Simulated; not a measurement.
**Response to strain in Na3Sb**

Base system: Na3Sb (space group P6_3/mmc, No. 194; a = 5.312 Å, c = 9.453 Å). Axes: x lies along a and z along c of the hexagonal cell.

Strains are applied to the cell and any free atomic positions relax; under biaxial strain the out-of-plane vector relaxes too.

Computed with an electronic-structure code, PBEsol, PAW, cutoff 420 eV, no SOC.

Notes on the quantities. in-plane stress: mean in-plane stress (compression positive).

```csv
variant,out-of-plane strain,electron mass,band gap,in-plane stress
base,–,"0.076 mₑ along c, 0.061 mₑ across (at Γ)",0.43 eV,–
"biaxial strain −3.00 %, plane normal [001], relaxed out of plane",+0.65 %,"0.083 mₑ out of plane, 0.071 mₑ in plane (at Γ)",0.48 eV,+2.0 GPa
"biaxial strain −2.25 %, plane normal [001], relaxed out of plane",+0.47 %,"0.081 mₑ out of plane, 0.069 mₑ in plane (at Γ)",0.47 eV,+1.5 GPa
"biaxial strain −1.50 %, plane normal [001], relaxed out of plane",+0.30 %,"0.080 mₑ out of plane, 0.066 mₑ in plane (at Γ)",0.46 eV,+0.9 GPa
"biaxial strain −0.75 %, plane normal [001], relaxed out of plane",+0.14 %,"0.078 mₑ out of plane, 0.064 mₑ in plane (at Γ)",0.44 eV,+0.5 GPa
```

Spin-orbit coupling, missing from the scalar runs, can matter with Sb. Masses are band curvatures over ±0.01 Å⁻¹ around the edge. No phonon test of stability was made.
